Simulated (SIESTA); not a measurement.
SIESTA run on a (111) slab of Si (cut from a parent of space group no. 227; 4 atoms in the cell): self-consistent single point.

Method of the run: GGA PBEsol, numerical atomic orbitals DZP, PseudoDojo PBEsol standard norm-conserving potentials (rewritten from UPF to PSML) (SIESTA).

```
Si
1.0
    3.82878     0.00000     0.00000
    1.91439     3.31582     0.00000
    0.00000     0.00000    19.47089
Si
4
Direct
  0.25000   0.25000   0.35951
  0.25000   0.25000   0.47993
  0.58333   0.58333   0.52007
  0.58333   0.58333   0.64049
```

Reference input (self-consistent single point, DFT, GGA PBEsol, numerical atomic orbitals DZP, PseudoDojo PBEsol standard norm-conserving potentials (rewritten from UPF to PSML)): XC.functional = GGA; XC.authors = PBEsol; potentials = PseudoDojo PBEsol standard; PAO.BasisSize = DZP; PAO.EnergyShift = 0.01 Ry; MeshCutoff = 350 Ry; kgrid.MonkhorstPack = 7 7 1; OccupationFunction = FD; ElectronicTemperature = 0.01 eV; MaxSCFIterations = 150; SCF.Mixer.Method = Pulay; SCF.Mixer.Weight = 0.25. This run's input differs from it in these lines:

```diff
@@ -29,4 +29,4 @@
 %block kgrid.MonkhorstPack
-    7   0   0  0.0
-    0   7   0  0.0
+   14   0   0  0.0
+    0  14   0  0.0
     0   0   1  0.0
```

Output, abridged:

```
        iscf     Eharris(eV)        E_KS(eV)     FreeEng(eV)     dDmax    Ef(eV) dHmax(eV)
   scf:    1     -456.973486     -454.877845     -454.878453  1.631290 -4.352852  2.649781
   scf:    2     -455.220831     -455.205801     -455.206501  0.045923 -4.403132  0.885098
   scf:    3     -455.245513     -455.228898     -455.229495  0.024240 -4.510779  0.469779
   scf:    4     -455.248824     -455.241334     -455.241945  0.031694 -4.693812  0.092143
   scf:    5     -455.242136     -455.241914     -455.242546  0.008126 -4.724606  0.042757
   [... 2 lines left out ...]
   scf:    8     -455.242002     -455.242011     -455.242644  0.001075 -4.724021  0.010296
   scf:    9     -455.242012     -455.242013     -455.242647  0.000370 -4.723317  0.000958
   scf:   10     -455.242014     -455.242014     -455.242647  0.000045 -4.722971  0.000053
   scf:   11     -455.242014     -455.242014     -455.242647  0.000005 -4.722941  0.000053
SCF Convergence by DM+H criterion
max |DM_out - DM_in|         :     0.0000053152
max |H_out - H_in|      (eV) :     0.0000534053
SCF cycle converged after 11 iterations

Using DM_out to compute the final energy and forces

siesta: E_KS(eV) =             -455.2420

siesta: E_KS - E_eggbox =      -455.2420

siesta: Atomic forces (eV/Ang):
     1   -0.000001   -0.000000   -0.120667
     2   -0.000026   -0.000014   -0.015556
     3    0.000024    0.000012    0.015484
     4    0.000001    0.000001    0.120611
   Tot   -0.000002   -0.000001   -0.000127
   Max    0.120667
   Res    0.049657    sqrt( Sum f_i^2 / 3N )
   Max    0.120667    constrained

Stress tensor Voigt[x,y,z,yz,xz,xy] (kbar):       33.72       33.72       -4.36       -0.00       -0.00       -0.00
(Free)E + p*V (eV/cell)     -458.4861
   [... lines left out ...]
siesta: FreeEng =      -455.242647
   [... lines left out ...]

siesta: Cell volume =        247.193287 Ang**3

siesta: Pressure (static):
siesta:                Solid            Molecule  Units
siesta:          -0.00014291         -0.00015278  Ry/Bohr**3
siesta:          -0.01312120         -0.01402764  eV/Ang**3
siesta:         -21.02248613        -22.47476027  kBar

siesta: Electric dipole (a.u.)  =   -0.000000    0.000000    0.000000
siesta: Electric dipole (Debye) =   -0.000000    0.000000    0.000000
```

The run converged in 11 iterations. Against the reference run the free energy falls by 1.5 meV/atom and the largest force goes from 0.126 to 0.121 eV/Å.

The starting cell has typed, rounded lattice constants, without a prior relaxation at this level. The slab is cut from that crystal, and its faces are unrelaxed. The cut runs through the closely spaced double layers, so each outer atom keeps one bond and has three dangling ones; the usual Si(111) face has one dangling bond per surface atom. Its lattice was rescaled by up to half a per cent. Spin polarisation is off, though cut faces can carry moments; the slab shows no gap. Values carry the incompleteness of an atom-centred basis.

Cost on one core of a shared machine: roughly 30 s.
